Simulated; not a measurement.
## A computed series for ZnCu2SnS4: pressure series

The reference is ZnCu2SnS4 (space group I-4, No. 82; a = 5.468 Å, c = 10.935 Å).

Cell and atoms are relaxed at each pressure.

The values are results of PBE/PAW, no spin-orbit coupling, not measurements.

Before the change:

```
Property  Result
--------  ------
Band gap    zero
```

Q: The aim is a band gap between 0.46 eV and 0.52 eV. Which of these changes reaches it?
A. pressure 22.5 GPa
B. pressure 15 GPa
C. pressure 9 GPa
D. pressure 4.5 GPa
E. pressure 2.1 GPa

A: B, pressure 15 GPa. It gives 0.49 eV; pressure 9 GPa gives 0.34 eV; pressure 22.5 GPa gives 0.64 eV; pressure 2.1 GPa gives 0.13 eV; pressure 4.5 GPa gives 0.20 eV. Changes not listed may reach it too

Load acts through the strain it causes; cell and atoms are relaxed under it. Stability against distortions was not tested. Competing high-pressure phases were not computed. The final runs are not spin-polarised. Gaps under 0.05 eV, about the width of the smearing, are given as zero. The zero or small gap of ZnCu2SnS4 can change with the level of theory.
